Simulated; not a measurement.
Levels about the gap of amorphous In$_{9}$Ga$_{9}$Zn$_{9}$O$_{35}$F$_{2}$ (64 atoms in a cell of 826 Å³, 5.72 g/cm³; zone centre alone, so wide bands show as single levels with stretches between that a denser mesh fills), at the geometry that PBE relaxed, where it gives 0.1 GPa on a denser mesh. The participation number counts the atoms over which a state spreads; weights are charges in smoothed Voronoi cells. The levels come from a single point, so bond lengths are those of that geometry. Method of the levels: PBE, scalar-relativistic without spin-orbit coupling. Sampling: the zone centre alone; Fermi-Dirac width 0.02 eV; no spin polarisation. At PBE the levels at the filled edge of the gap are localised (band-tail or defect states), and the nearest spread-out levels lie 0.9 eV apart at the zone centre.

Preparation: random packing, a CHGNet melt and quench, and a DFT relaxation. O and F atoms were pushed apart under 1.9 Å during the dynamics, to hinder bonds among them. The hot cell started wider than the set density and was brought back towards it in steps. It is the lowest in DFT energy of 2 quenches. It is a model cell: composition and starting density were chosen by hand, and all elements were melted together. No dispersion term was used. Its density started from a set value of 5.84 and ended at 5.72 g/cm³. Cooling (nominally 260 K/ps over its main leg) ran many orders faster than in experiment, which tends to leave more defects and strain. A cell of this size samples the disorder only roughly. The volume was free in the relaxation, at fixed shape. Stress components on the final sampling reach 1.6 GPa.

```csv
"E - E(highest filled), eV",filling,participation number,largest on,weight O,weight In,weight Ga,weight Zn
-0.50,filled,15.1,"O, 3 neighbours",0.88,0.01,0.02,0.08
-0.47,filled,11.1,"O, 3 neighbours",0.87,0.02,0.02,0.08
-0.38,filled,21.5,"O, 4 neighbours",0.85,0.02,0.01,0.11
-0.35,filled,17.1,"O, 3 neighbours",0.82,0.02,0.02,0.13
-0.26,filled,20.4,"O, 4 neighbours",0.83,0.02,0.02,0.14
-0.05,filled,10.3,"O, 3 neighbours",0.85,0.02,0.01,0.12
0.00,filled,9.4,"O, 3 neighbours",0.86,0.01,0.01,0.11
0.59,empty,57.5,"In, 5 neighbours",0.48,0.22,0.13,0.14
3.11,empty,15.9,"In, 5 neighbours",0.52,0.32,0.08,0.05
3.37,empty,13.3,"In, 5 neighbours",0.54,0.33,0.06,0.05
3.45,empty,28.1,"In, 5 neighbours",0.52,0.33,0.06,0.05
3.54,empty,32.0,"In, 5 neighbours",0.54,0.31,0.05,0.09
3.82,empty,38.0,"In, 6 neighbours",0.57,0.17,0.17,0.08
3.90,empty,40.5,"In, 5 neighbours",0.57,0.23,0.09,0.09
```

Most localised among these is the filled level at +0.00 eV, on a O atom, which has 3 neighbours (Zn 1.85 Å, In 2.13 Å, Zn 2.20 Å).
